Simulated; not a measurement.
**A computed series for Co2C: pressure series**

Base system: Co$_{2}$C (space group Pnnm, No. 58; non-magnetic).

```
CELL_PARAMETERS angstrom
      4.30107     0.00000     0.00000
      0.00000     4.31411     0.00000
      0.00000     0.00000     2.84028
ATOMIC_POSITIONS crystal
  Co 0.35276 0.25620 0.00000
  Co 0.64724 0.74380 0.00000
  Co 0.14724 0.75620 0.50000
  Co 0.85276 0.24380 0.50000
  C  0.00000 0.00000 0.00000
  C  0.50000 0.50000 0.50000
```

Cell and atoms are relaxed at each pressure.

The values are results of PBEsol/PAW, no spin-orbit coupling, not measurements.

```tsv
pressure (GPa)	volume per atom (Å³/atom)
-2	8.846
-1	8.814
0	8.784
0.7	?
1.5	8.739
3	8.695
5	8.639
7.5	8.571
10	8.506
```

Q: Fit the third-order Birch–Murnaghan form P(V) = (3B₀/2)[(V₀/V)^(7/3) − (V₀/V)^(5/3)]·[1 + (3/4)(B₀′ − 4)((V₀/V)^(2/3) − 1)] (squares taken in P) to the rows shown and predict the withheld row.

A: Least squares on the printed values gives V₀ = 8.784 Å³/atom, B₀ = 289 GPa, B₀′ = 4.5; this predicts 8.763 Å³/atom, and the run gives 8.763 Å³/atom, in agreement.

Load acts through the strain it causes; cell and atoms are relaxed under it. Whether these cells are dynamically stable was not tested. No other phases were tried under pressure. Seeded moments were not kept for the base. The final runs are not spin-polarised.
